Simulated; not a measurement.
**GeSe: two layers a cell, second turned by 180° and not shifted, start Pnnm**

Consider GeSe in the GeS type structure (space group Pnma, No. 62; a = 10.961 Å, b = 3.876 Å, c = 4.432 Å; layered, stacked along the Cartesian x axis).

It is then changed as follows: the layers are restacked (two layers a cell, second turned by 180° and not shifted, start Pnnm; a/√3 is a third of the long diagonal of a hexagonal layer's cell, and shifts in brackets are in units of the in-plane vectors) and relaxed.

Level of theory: PBE-D3(BJ)/PAW, no spin-orbit coupling. Γ-centred 8×3×8 mesh, Fermi–Dirac width 0.05 eV, for the changed cell.

The volume per atom increases by 0.29 Å³ (23.54 Å³ → 23.83 Å³) and the density falls by 0.07 g/cm³, from 5.35 g/cm³ to 5.28 g/cm³. The shortest interatomic distance decreases by 0.034 Å to 2.550 Å and the energy rises by 18 meV/atom. The band gap drops by 0.337 eV (0.73 eV → 0.40 eV) and the gap character (in this cell's own zone, which can be folded) is indirect, k = (3/8, 0, 0) in the run's primitive reciprocal basis → Γ–Z (33 % along).

Cost of the whole job for the changed cell (relaxation, final SCF and bands): around 7 core-minutes (rough).

No phonon test of stability was made. The D3 term's C6 switches between coordination references near this geometry, which can add small steps to energies. k-point labels follow each cell's own Brillouin zone.
